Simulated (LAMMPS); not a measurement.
Molecular dynamics of a symmetric tilt boundary about [001] in Ni (fcc), boundary plane (410).

Computed with classical MD, pair style eam/alloy, file CuNi.eam.alloy (LAMMPS).

Σ17, energy 1.21 J/m² at 0 K; heated in steps, 60 ps sampled at each, free outer surfaces; steps at which the grains lost their order are left out.

```tsv
T (K)	disordered width (Å)	disordered share in the grains
864	1.2	0.00
1210	[?]	0.00
1382	[?]	0.00
```

Some entries are withheld; supply them.


- 1382, disordered width (Å): 4.9
- 1210, disordered width (Å): 3.1
